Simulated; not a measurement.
One base run on ZrIr2 (Fd-3m, 6 atoms in the cell) and variants with one or two settings moved

```xyz
6
Lattice="0.0000 3.6730 3.6730 3.6730 0.0000 3.6730 3.6730 3.6730 0.0000" Properties=species:S:1:pos:R:3 pbc="T T T"
Zr     0.0000     0.0000     0.0000
Zr     1.8365     1.8365     1.8365
Ir     4.5913     4.5913     4.5913
Ir     4.5913     2.7548     2.7548
Ir     2.7548     2.7548     4.5913
Ir     2.7548     4.5913     2.7548
```

Base run A: LDA (PW92), harder PAW files (source: dft) made with PBE run with an electronic-structure code, self-consistent single point.

Its settings: basis.ecutwfc = 620 eV; kpoints.mp_grid.grid = 10 10 10; hamiltonian.xc = lda; hamiltonian.pseudopotentials = {kind: paw, source: dft}; scf.occupations.method = gaussian; scf.occupations.width = 0.05 eV.

The starting cell comes from a database of published, mostly measured structures (it also holds non-ambient and calculated ones), without a prior relaxation at this level. Spin polarisation is off. In the base run, with a pressure of about -5 GPa the cell is away from its equilibrium volume at this level. The program's pressure includes its estimate of the finite-basis (Pulay) stress.

ΔF is the free energy per atom less that of run A. A dash stands where there is no value to compare (another energy zero or no entropy term, no result, no spin, no clean gap, or a mesh too coarse for one). Total energies depend on the potentials, the functional and any Hubbard or dispersion term, so they are compared only between runs that share all of them.

Run A gave: pressure (GPa) -4.60; k-points 47.

Runs:
- B: hamiltonian.xc: lda → pbesol [PBEsol]
- C: magnetization.noncollinear: default → true; magnetization.spin_orbit: default → true [LDA (PW92) with spin-orbit coupling]
- D: kpoints.mp_grid.grid: 10 10 10 → 8 8 8
- E: scf.convergence.dr2_threshold: default (1e-07 eV) → 0.1 eV
- F: scf.mixing.preconditioner: default (the program chose Kerker) → kerker_dos
- G: scf.mixing.algorithm: default (the program chose MSR1) → broyden; scf.mixing.ndim: default → 12
- H: scf.eigensolver.kind: default (the program chose band_cg) → davidson

Question: What does run D change against A?

Answer: The free energy goes up by 2.1 meV/atom and the pressure moves little (-4.60 to -4.65 GPa).

Question: What does run B change against A?

Answer: The pressure goes from -4.60 to 0.08 GPa.

| run | ΔF (meV/atom) | pressure (GPa) | k-points |
|---|---|---|---|
| A | 0.00 | -4.60 | 47 |
| B | – | 0.08 | 47 |
| C | – | -4.58 | 47 |
| D | 2.1 | -4.65 | 29 |
| E | 0.01 | -4.58 | 47 |
| F | 0.00 | -4.60 | 47 |
| G | 0.00 | -4.60 | 47 |
| H | 0.00 | -4.60 | 47 |

Keys are those of the program.
